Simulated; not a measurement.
Perfect supercell of monolayer WSi2N4, outer N over the hollow. All values below come from PBE, PAW (plane waves to 420 eV).

Input:

Input:
```yaml
crystal:
  lattice:
    - [2.91401025936, 0.0, 0.0]
    - [-1.45700512968, 2.52360691149, 0.0]
    - [0.0, 0.0, 22.0]
  atoms:
    - { symbol: W, position: [0.3333333, 0.6666667, 0.5] }
    - { symbol: N, position: [0.6666667, 0.3333333, 0.5570117] }
    - { symbol: N, position: [0.6666667, 0.3333333, 0.4429883] }
    - { symbol: Si, position: [0.6666667, 0.3333333, 0.6364561] }
    - { symbol: Si, position: [0.6666667, 0.3333333, 0.3635439] }
    - { symbol: N, position: [0.0, 0.0, 0.6593867] }
    - { symbol: N, position: [0.0, 0.0, 0.3406133] }
  supercell: [4, 4, 1]
basis:
  ecutwfc: 420
  ecutrho_ratio: 4
  xc_grid: 2
kpoints:
  mp_grid: { grid: [2, 2, 1] }
hamiltonian:
  xc: pbe
  dispersion: none
  pseudopotentials: { kind: paw }
scf:
  n_extra_bands: 26
  occupations: { method: fermi_dirac, width: 0.01 }
checkpoint:
  read: host.run
  write: host.mesh.run
  write_every: 1000
  write_wavefunctions: false
output:
  forces: true
  eigenvalues: true
  eigenstates:
    kpoints:
      - [0.0, 0.0, 0.0]
    e_range: [-3.0, 3.0]
    localisation: true
```

Output (later SCF tables left out, long numbers rounded):

```
WARN dft: RAYON_NUM_THREADS=8 ignored (pool sized by the plan → 8); use --threads N
Pseudopotentials: kind: paw
Pseudopotential: W, paw, valence charge 14
Pseudopotential: N, paw, valence charge 5
Pseudopotential: Si, paw, valence charge 4
Functional definition: PBE
Crystal: 112 atoms, lattice volume = 2588.543 Å³
Basis set: ecut = 420 eV, 50683 PW (Γ), exchange–correlation on 160×160×300 points (8 copies of the dense FFT grid, shifted against one another)
Bands: 362, of which v1, the nominal top of the filled ones, is band 336 counted from 1 (335 counted from 0)
Symmetry: 192 space group operations
Space group: P-6m2 (ITA 187), of the structure as read, at distance tolerance 1.4e-4 Å
k-points: 2 of 4
Initial density: read from a saved state, or passed on in memory by an earlier SCF of this step, an earlier step, the calling program or the single point that …
Stability of the state it starts from, as read at its close in the unpolarized treatment …
Initial wavefunctions: pseudopotential atomic-orbital guess
Eigensolver: davidson
Functional: x = pbe(κ = 0.804, μ = 0.219515), c = pbe(β = 0.066725)
iter 1 solved again at ethr=4.26e-7 eV; its pass at ethr=3.10e-3 eV (dr2=2.87e-3 eV) is discarded
SCF iter   1: F=—  HF=-211183.113541 eV  |F-HF|=—  |Δ(HF+E_count)|=         —  Δρ=1.82e-6  dr2=6.14e-8  ethr=4.26e-7  ⟨swp⟩=5.5  Hψ=6983  notcnv=0
all-band conjugate gradients solve this SCF's bands
preconditioner: auto → Resta (q_TF=auto, 2.179 Å⁻¹)
SCF iter   2: F=—  HF=-211183.114693 eV  |F-HF|=—  |Δ(HF+E_count)|=   1.15e-3  Δρ=1.35e-6  dr2=3.72e-8  ethr=9.14e-12  ⟨swp⟩=12.0  Hψ=5127  notcnv=0
SCF iter   3: F=-211183.114693 eV  HF=-211183.114693 eV  |F-HF|=5.18e-9  |Δ(HF+E_count)|=   8.76e-9  Δρ=7.20e-7  dr2=1.08e-8  ethr=5.54e-12  ⟨swp⟩=1.0  Hψ=2059  notcnv=0
SCF 1 converged in 3 iterations: F = -211183.114693 eV  dr2 = 1.08e-8
NSCF: frozen V_eff on 1 k-points
SCF converged after 3 iterations
Stability not checked: this state was not tested for a lower state beside it, because too few of the mixer's solves of this state at the end of the SCF gave a …
Free energy (F): -211183.114693 eV
Harris-Foulkes:  -211183.114693 eV  (|F-HF|=5.18e-9)
Internal energy: -211183.114693 eV  (E = F + TS)
E sigma→0 (E₀):  -211183.114693 eV
Fermi energy:    3.876033 eV
--- Per-component energies (eV) ---
  E_band       = -8437.876728
  E_kinetic    = 17183.797942
  E_local      = -552244.844083  (includes V_loc(G=0)·N_el)
  E_nonlocal   = 3665.404580
  E_hartree    = 268296.537604
  E_xc         = -9965.028477
  E_vxc        = -10316.652820  (∫ρ·V_xc dr)
  E_paw        = -161567.924327  (= ΣΔE_a)
  E_vpaw       = -3318.643267  (= ΣTr[D̂ρ^β])
  E_aug_tail   = 0.005993  (compensation charges beyond the density's cutoff)
  E_ewald      = 223448.936075
  E_smearing   = -0.000000  (= −TS)
  E_closure    = 0.000000  (closes the sum)
  Σ components = -211183.114693   (vs F -211183.114693, Δ=0.00e0)
  [band-id]    e_kinetic+e_local+e_nonlocal+2·e_hartree+e_vxc+e_vpaw+e_augmentation_tail = -8437.856446   (vs E_band -8437.876728, Δ=2.03e-2)
--- Forces (eV/Å), atoms counted from 1 ---
  atom   1  W      0.00000000    -0.00000000     0.00000000
  atom   2  N      0.00000000    -0.00000000    -0.00038045
  atom   3  N      0.00000000    -0.00000000     0.00038045
  atom   4  Si    -0.00000000    -0.00000000    -0.00032099
  atom   5  Si     0.00000000    -0.00000000     0.00032099
  atom   6  N      0.00000000    -0.00000000     0.00044989
  atom   7  N     -0.00000000    -0.00000000    -0.00044989
  atom   8  W     -0.00000000    -0.00000000    -0.00000000
  atom   9  N      0.00000000    -0.00000000    -0.00038045
  atom  10  N     -0.00000000    -0.00000000     0.00038045
  atom  11  Si    -0.00000000    -0.00000000    -0.00032099
  atom  12  Si     0.00000000    -0.00000000     0.00032099
  atom  13  N      0.00000000    -0.00000000     0.00044989
  atom  14  N     -0.00000000    -0.00000000    -0.00044989
  atom  15  W     -0.00000000     0.00000000    -0.00000000
  atom  16  N     -0.00000000    -0.00000000    -0.00038045
  atom  17  N      0.00000000    -0.00000000     0.00038045
  atom  18  Si    -0.00000000    -0.00000000    -0.00032099
  atom  19  Si    -0.00000000    -0.00000000     0.00032099
  atom  20  N      0.00000000    -0.00000000     0.00044989
  atom  21  N     -0.00000000    -0.00000000    -0.00044989
  atom  22  W     -0.00000000    -0.00000000    -0.00000000
  atom  23  N      0.00000000    -0.00000000    -0.00038045
  atom  24  N      0.00000000    -0.00000000     0.00038045
  atom  25  Si    -0.00000000    -0.00000000    -0.00032099
  atom  26  Si     0.00000000    -0.00000000     0.00032099
  atom  27  N      0.00000000    -0.00000000     0.00044989
  atom  28  N     -0.00000000    -0.00000000    -0.00044989
  atom  29  W      0.00000000     0.00000000     0.00000000
  atom  30  N     -0.00000000    -0.00000000    -0.00038045
  atom  31  N      0.00000000    -0.00000000     0.00038045
  atom  32  Si    -0.00000000    -0.00000000    -0.00032099
  atom  33  Si     0.00000000    -0.00000000     0.00032099
  atom  34  N     -0.00000000    -0.00000000     0.00044989
  atom  35  N     -0.00000000    -0.00000000    -0.00044989
  atom  36  W     -0.00000000     0.00000000     0.00000000
  atom  37  N     -0.00000000    -0.00000000    -0.00038045
  atom  38  N     -0.00000000    -0.00000000     0.00038045
  atom  39  Si    -0.00000000    -0.00000000    -0.00032099
  atom  40  Si     0.00000000    -0.00000000     0.00032099
  atom  41  N     -0.00000000    -0.00000000     0.00044989
  atom  42  N     -0.00000000    -0.00000000    -0.00044989
  atom  43  W      0.00000000     0.00000000     0.00000000
  atom  44  N     -0.00000000    -0.00000000    -0.00038045
  atom  45  N     -0.00000000    -0.00000000     0.00038045
  atom  46  Si    -0.00000000    -0.00000000    -0.00032099
  atom  47  Si     0.00000000    -0.00000000     0.00032099
  atom  48  N      0.00000000    -0.00000000     0.00044989
  atom  49  N     -0.00000000    -0.00000000    -0.00044989
  atom  50  W      0.00000000     0.00000000     0.00000000
  atom  51  N     -0.00000000    -0.00000000    -0.00038045
  atom  52  N     -0.00000000    -0.00000000     0.00038045
  atom  53  Si    -0.00000000    -0.00000000    -0.00032099
  atom  54  Si     0.00000000    -0.00000000     0.00032099
  atom  55  N      0.00000000    -0.00000000     0.00044989
  atom  56  N     -0.00000000    -0.00000000    -0.00044989
  atom  57  W      0.00000000     0.00000000    -0.00000000
  atom  58  N      0.00000000    -0.00000000    -0.00038045
  atom  59  N      0.00000000    -0.00000000     0.00038045
  atom  60  Si    -0.00000000    -0.00000000    -0.00032099
  atom  61  Si     0.00000000    -0.00000000     0.00032099
  atom  62  N      0.00000000    -0.00000000     0.00044989
  atom  63  N      0.00000000    -0.00000000    -0.00044989
  atom  64  W     -0.00000000    -0.00000000    -0.00000000
  atom  65  N      0.00000000    -0.00000000    -0.00038045
  atom  66  N      0.00000000    -0.00000000     0.00038045
  atom  67  Si    -0.00000000    -0.00000000    -0.00032099
  atom  68  Si     0.00000000    -0.00000000     0.00032099
  atom  69  N      0.00000000    -0.00000000     0.00044989
  atom  70  N     -0.00000000    -0.00000000    -0.00044989
  atom  71  W      0.00000000    -0.00000000    -0.00000000
  atom  72  N      0.00000000    -0.00000000    -0.00038045
  atom  73  N      0.00000000    -0.00000000     0.00038045
  atom  74  Si    -0.00000000    -0.00000000    -0.00032099
  atom  75  Si    -0.00000000    -0.00000000     0.00032099
  atom  76  N      0.00000000    -0.00000000     0.00044989
  atom  77  N     -0.00000000    -0.00000000    -0.00044989
  atom  78  W      0.00000000    -0.00000000    -0.00000000
  atom  79  N      0.00000000    -0.00000000    -0.00038045
  atom  80  N      0.00000000    -0.00000000     0.00038045
  atom  81  Si    -0.00000000    -0.00000000    -0.00032099
  atom  82  Si     0.00000000    -0.00000000     0.00032099
  atom  83  N      0.00000000    -0.00000000     0.00044989
  atom  84  N      0.00000000    -0.00000000    -0.00044989
  atom  85  W      0.00000000    -0.00000000    -0.00000000
  atom  86  N     -0.00000000    -0.00000000    -0.00038045
  atom  87  N      0.00000000    -0.00000000     0.00038045
  atom  88  Si    -0.00000000    -0.00000000    -0.00032099
  atom  89  Si     0.00000000    -0.00000000     0.00032099
  atom  90  N      0.00000000    -0.00000000     0.00044989
  atom  91  N      0.00000000    -0.00000000    -0.00044989
  atom  92  W     -0.00000000    -0.00000000    -0.00000000
  atom  93  N     -0.00000000    -0.00000000    -0.00038045
  atom  94  N      0.00000000    -0.00000000     0.00038045
  atom  95  Si    -0.00000000    -0.00000000    -0.00032099
  atom  96  Si     0.00000000    -0.00000000     0.00032099
  atom  97  N      0.00000000    -0.00000000     0.00044989
  atom  98  N     -0.00000000    -0.00000000    -0.00044989
  atom  99  W      0.00000000    -0.00000000    -0.00000000
  atom 100  N     -0.00000000    -0.00000000    -0.00038045
  atom 101  N     -0.00000000    -0.00000000     0.00038045
  atom 102  Si    -0.00000000    -0.00000000    -0.00032099
  atom 103  Si     0.00000000    -0.00000000     0.00032099
  atom 104  N     -0.00000000    -0.00000000     0.00044989
  atom 105  N     -0.00000000    -0.00000000    -0.00044989
  atom 106  W     -0.00000000    -0.00000000    -0.00000000
  atom 107  N     -0.00000000    -0.00000000    -0.00038045
  atom 108  N     -0.00000000    -0.00000000     0.00038045
  atom 109  Si     0.00000000    -0.00000000    -0.00032099
  atom 110  Si     0.00000000    -0.00000000     0.00032099
  atom 111  N      0.00000000    -0.00000000     0.00044989
  atom 112  N     -0.00000000    -0.00000000    -0.00044989
  max |Σ_I F_I| component: 3.55e-16 eV/Å
--- Band table (eV) ---
  k-point 0: bands = [bands 325 to 346 of 362] ["1.5760", "1.5760", "1.5760", "1.5760", "1.5760", "1.7704", "1.7704", "1.7704", "1.7704", "1.7704", "1.7704", "2.7729", "4.9901", "4.9901", "4.9901", "5.4833", "5.4833", "5.4833", "5.6088", "5.6088", "5.6088", "5.6088"]
  k-point 1: bands = [bands 325 to 346 of 362] ["1.4035", "1.4035", "1.7232", "1.7232", "1.7232", "1.7232", "1.8041", "1.8041", "2.2781", "2.2781", "2.4266", "2.4266", "5.1356", "5.1356", "5.4504", "5.4504", "5.4893", "5.4893", "5.5232", "5.5232", "5.6737", "5.6737"]
```
